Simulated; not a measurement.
## LiNbO3: response to strain

Start from LiNbO₃ (space group R3c, No. 161).

```yaml
crystal:
  lattice:
    - [2.59494, 1.49819, 4.67151]
    - [-2.59494, 1.49819, 4.67151]
    - [0.00000, -2.99637, 4.67151]
  atoms:
    - { symbol: Li, position: [0.28074, 0.28074, 0.28074] }
    - { symbol: Li, position: [0.78074, 0.78074, 0.78074] }
    - { symbol: Nb, position: [0.99950, 0.99950, 0.99950] }
    - { symbol: Nb, position: [0.49950, 0.49950, 0.49950] }
    - { symbol: O, position: [0.10960, 0.35709, 0.72016] }
    - { symbol: O, position: [0.72016, 0.10960, 0.35709] }
    - { symbol: O, position: [0.35709, 0.72016, 0.10960] }
    - { symbol: O, position: [0.22016, 0.85709, 0.60960] }
    - { symbol: O, position: [0.85709, 0.60960, 0.22016] }
    - { symbol: O, position: [0.60960, 0.22016, 0.85709] }
```

Cartesian axes are those of the cell as printed.

Strains are applied to the cell and any free atomic positions relax.

Calculations: PBE, scalar-relativistic without spin-orbit coupling.

Notes on the quantities. energy relative to the base: free energy F; pressure: mean of the normal stresses, compression positive.

```tsv
case	energy relative to the base	volume per atom	pressure	band gap
base	0 meV/atom	10.90 Å³	0.01 GPa	3.54 eV
uniaxial strain ε_xx = −3.00 %	+6.0 meV/atom	10.57 Å³	3.37 GPa	3.51 eV
uniaxial strain ε_xx = −2.25 %	+3.3 meV/atom	10.65 Å³	2.47 GPa	3.52 eV
uniaxial strain ε_xx = −1.50 %	…	10.73 Å³	…	3.52 eV
uniaxial strain ε_xx = −0.75 %	+0.4 meV/atom	10.82 Å³	0.77 GPa	3.53 eV
```

Question: Some entries are withheld; estimate them.

Answer: 
- uniaxial strain ε_xx = −1.50 %, energy relative to the base: +1.5 meV/atom
- uniaxial strain ε_xx = −1.50 %, pressure: 1.60 GPa

Whether these cells are dynamically stable was not tested.
